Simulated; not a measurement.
How the enthalpy of formation of InSe (P6₃/mmc, No. 194; structure not from a measured cell) moves with the method

No measured value is used here.

```tsv
level (code)	value (eV/atom)
LDA	-0.475
PBE	-0.526
PBEsol	-0.482
PBE-D3(BJ)	-0.478
rVV10	-0.479
r²SCAN-D4	[?]
r²SCAN+rVV10	[?]
HSE06	-0.635
PBE0	[?]
```

Problem. What belongs in the gaps?

Solution. 
- r²SCAN-D4, value (eV/atom): -0.670
- r²SCAN+rVV10, value (eV/atom): -0.654
- PBE0, value (eV/atom): -0.662

Density-functional levels without +SOC have no spin–orbit coupling, which shifts binding energies of heavy elements. LDA, PBE, PBEsol, PBE-D3(BJ), rVV10, r²SCAN-D4, r²SCAN+rVV10: the relaxation could not lower the start's symmetry, so the cell can be a saddle point above a distorted one. HSE06, PBE0: hybrids on metals are sensitive to the k mesh and can open a false gap. Values are at the level's own relaxed cell; HSE06 at the r²SCAN cell; PBE0 at the r²SCAN cell. The program's density-functional and Hartree–Fock values are scalar-relativistic unless marked +SOC, with PAW data made under PBE.
